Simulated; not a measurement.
Starting structure for S on the 1x1 (111) surface of rock-salt TiN (cut with top plane N), one in a 2x2 cell, started at the bridge between two surface N atoms.

Host crystal: rock-salt TiN, a metal or without a clear band gap (PBE).

```xyz
29
Lattice="6.0060 0.0000 0.0000 -3.0030 5.2014 0.0000 0.0000 0.0000 26.5000" Properties=species:S:1:pos:R:3 pbc="T T T"
N      1.5015     0.8669     9.8077
N      0.0000     3.4676     9.8077
N      4.5045     0.8669     9.8077
N      3.0030     3.4676     9.8077
Ti     0.0000     1.7338    10.5797
Ti    -1.5015     4.3345    10.5797
Ti     3.0030     1.7338    10.5797
Ti     1.5015     4.3345    10.5797
N      0.0000     0.0000    12.1140
N     -1.5015     2.6007    12.1140
N      3.0030     0.0000    12.1140
N      1.5015     2.6007    12.1140
Ti     1.5015     0.8669    13.2500
Ti     0.0000     3.4676    13.2500
Ti     4.5045     0.8669    13.2500
Ti     3.0030     3.4676    13.2500
N      0.0000     1.7338    14.3860
N     -1.5015     4.3345    14.3860
N      3.0030     1.7338    14.3860
N      1.5015     4.3345    14.3860
Ti     0.0000     0.0000    15.9203
Ti    -1.5015     2.6007    15.9203
Ti     3.0030     0.0000    15.9203
Ti     1.5015     2.6007    15.9203
N      1.5015     0.8669    16.6922
N      0.0000     3.4676    16.6922
N      4.5045     0.8669    16.6922
N      3.0030     3.4676    16.6922
S     -0.7508     2.1672    18.4923
```

These are PBE (plane waves to 420 eV, PAW) values and carry that method's errors.

Slab: 29 atoms, 6.9 Å thick at the start under the adsorbate (thin: gaps and levels are the slab's own); k 5x5x1, smearing 0.1 eV, dipole-corrected; 12 atoms held, the rest relaxed; start symmetry kept, larger cells not searched; no spin, no spin-orbit, no U, no dispersion correction. Held atoms (counted from 1): 1, 2, 3, 4, 5, 6, 7, 8, 9, 10, 11, 12.

Problem. Which atoms move most when this structure relaxes, how far, and what energy is gained?

Solution. the energy falls by 2.38 eV; at the end the adsorbate is bonded to two surface N atoms and one Ti. In PBE it is, or lies within 0.03 eV of, the lowest of the starts that converged. Moves over a fifth of the largest (Å, atoms counted from 1):

| atom | Δx | Δy | Δz |
|---|---|---|---|
| S29 | -0.16 | 0.09 | -0.55 |
| N26 | -0.03 | -0.17 | 0.24 |
| N27 | 0.13 | 0.11 | 0.24 |
| Ti22 | -0.08 | 0.04 | -0.24 |
| Ti21 | 0.06 | -0.04 | -0.12 |
| Ti24 | 0.06 | -0.03 | -0.12 |
| N20 | -0.03 | 0.02 | 0.11 |

Path of the relaxation:

```tsv
step	E − E_final (eV)	largest force component (eV/Å)
1	2.376	1.435
2	2.003	1.463
4	0.486	1.647
5	0.236	2.620
7	0.036	0.339
8	0.026	0.425
10	0.001	0.085
11	0.000	0.021
```
